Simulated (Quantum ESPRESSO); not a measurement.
A working Quantum ESPRESSO input for MgW4O12 (P-4, 17 atoms in the cell) (DFT, PBEsol+U, plane waves, GBRV 1.5 ultrasoft (PBESOL) pseudopotentials):

```fortran
&CONTROL
 calculation = 'scf',
 outdir = './work',
 pseudo_dir = './',
 verbosity = 'high',
 tprnfor = .true.,
 tstress = .true.,
/
&SYSTEM
 ibrav = 6,
 A = 5.374470000,
 C = 7.836860000,
 nat = 17,
 ntyp = 4,
 ecutwfc = 40,
 ecutrho = 320,
 occupations = 'smearing',
 smearing = 'gaussian',
 degauss = 0.000734986,
 nspin = 2,
 starting_magnetization(3) = 0.071,
/
&ELECTRONS
 conv_thr = 1.0d-10,
 mixing_beta = 0.3,
/
ATOMIC_SPECIES
Mg    24.3050  mg_pbesol_v1.4.uspp.F.UPF
W1   183.8400  w_pbesol_v1.2.uspp.F.UPF
W2   183.8400  w_pbesol_v1.2.uspp.F.UPF
O     15.9990  o_pbesol_v1.2.uspp.F.UPF
ATOMIC_POSITIONS {crystal}
Mg    0.000000000    0.000000000    0.500000000
W1    0.000000000    0.500000000    0.755620000
W1    0.500000000    0.000000000    0.244380000
W2    0.500000000    0.000000000    0.748430000
W2    0.000000000    0.500000000    0.251570000
O     0.172500000    0.815170000    0.723510000
O     0.815170000    0.827500000    0.276490000
O     0.827500000    0.184830000    0.723510000
O     0.184830000    0.172500000    0.276490000
O     0.691840000    0.696620000    0.752590000
O     0.696620000    0.308160000    0.247410000
O     0.308160000    0.303380000    0.752590000
O     0.303380000    0.691840000    0.247410000
O     0.000000000    0.500000000    0.992150000
O     0.500000000    0.000000000    0.007850000
O     0.500000000    0.000000000    0.495510000
O     0.000000000    0.500000000    0.504490000
K_POINTS {automatic}
3 3 2  1 1 1
HUBBARD {ortho-atomic}
U W1-5d 6.2
U W2-5d 6.2
```

The run converged in 27 iterations: free energy E − TS -15604.2009 eV; top of the valence band (on the code's own zero) 7.57 eV; gap on the k-point mesh 1.47 eV; pressure -10.61 GPa; largest force (vector length) 0.454 eV/Å; size of the cell's spin moment 2.00 μB. Each of these slips is then made, one at a time:

(1)
```diff
- pseudo_dir = './',
+ pseudo_dir = './pseudo',
```

(2)
```diff
  starting_magnetization(3) = 0.071,
-/
 &ELECTRONS
```

### Question
Predict the outcome of each change.

### Answer

(1) A wrong folder for the potentials. The program stopped before any SCF iteration.
```
Error in routine readpp (1):
file ./pseudo/mg_pbesol_v1.4.uspp.F.UPF not found
```

(2) A namelist without its closing slash. The program stopped before any SCF iteration.
```
Error in routine  read_namelists (1):
bad line in namelist &system: "&ELECTRONS" (error could be in the previous line)
```

The starting cell comes from a database of computed structures (which also holds hypothetical and non-ambient phases and stackings), without a prior relaxation at this level. Spin-orbit coupling is off. The magnetic order is the one reached from the typed start; others were not searched systematically. With U or open f shells several self-consistent states can exist. In the base run, with a pressure of about -11 GPa the cell is away from its equilibrium volume at this level. The shifted mesh does not hold Γ, so a gap read on it misses any band edge there.

Left out of this page: 4 runs of the series outside the window shown, repeating another row's setting, or not comparable.
